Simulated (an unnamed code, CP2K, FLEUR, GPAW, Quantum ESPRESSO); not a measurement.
**V2GeC (P6_3/mmc, 8 atoms in the cell) computed with different codes at matched settings**

Self-consistent single point, at a second geometry (lattice scaled by 0.98). First geometry:

```
V2GeC
1.0
    3.00529     0.00000     0.00000
   -1.50265     2.60266     0.00000
    0.00000     0.00000    12.02357
V Ge C
4 2 2
Direct
  0.66667   0.33333   0.58915
  0.33333   0.66667   0.41085
  0.33333   0.66667   0.08915
  0.66667   0.33333   0.91085
  0.66667   0.33333   0.25000
  0.33333   0.66667   0.75000
  0.00000   0.00000   0.50000
  0.00000   0.00000   0.00000
```

Shared settings, as the unnamed code writes them: kpoints.mp_grid.grid = 9 9 2; scf.occupations.method = fermi_dirac; scf.occupations.width = 0.05 eV. Potentials and cutoffs stand in the table.

```tsv
code	model	ΔF from the first geometry (meV/atom)	pressure (GPa)	largest force (eV/Å)	cutoff
CP2K	LDA (Pade form), GPW, DZVP-MOLOPT-SR-GTH basis, GTH-PADE potentials (GTH_POTENTIALS)	-12.7	4.31	0.195	grid 600 Ry
GPAW	LDA (Perdew-Wang 92), GPAW PAW datasets LDA (gpaw-data 1.0.1)	-11.9	–	0.087	900 eV
unnamed code	LDA (PW92), PAW files made with PBE	-14.2	3.73	0.124	default
FLEUR	LDA (Vosko-Wilk-Nusair), all-electron FLAPW (FLEUR), scalar-relativistic valence	-12.4	–	–	Kmax 4.6 1/bohr
Quantum ESPRESSO	LDA (PW92), PseudoDojo standard norm-conserving (LDA) pseudopotentials	-13.5	4.14	0.144	85 Ry
```

A dash marks a value that a program does not give, or that is left out as unsure.

On the unnamed code's run: spin polarisation is off.

The spread over the programs that give each value: ΔF from the first geometry within 2.3 meV/atom; pressure within 0.58 GPa; largest force within 0.108 eV/Å.

CP2K uses small atom-centred bases, whose incompleteness enters pressures, forces and empty levels differently from a plane-wave cutoff. FLEUR treats all electrons, but the usual bases taken here (sphere radii, linearisation, local orbitals, empty states) were not tested for convergence, so the values are no reference for the others. The unnamed code's pressure is given at a fixed set of plane waves, as the other plane-wave codes print theirs; with its correction for the finite basis it is 3.99 GPa (the shift of 0.26 GPa shows how far the cutoff is from converged). The pressure of GPAW is left out: its cutoff lies under the one at which its stress was checked.

The starting cell comes from a database of computed structures (which also holds hypothetical and non-ambient phases and stackings), without a prior relaxation at this level. For this run, on top of that: lattice scaled by 0.98.

Left out of this page: SIESTA (failed or unconverged).

Keys are those of the unnamed code.
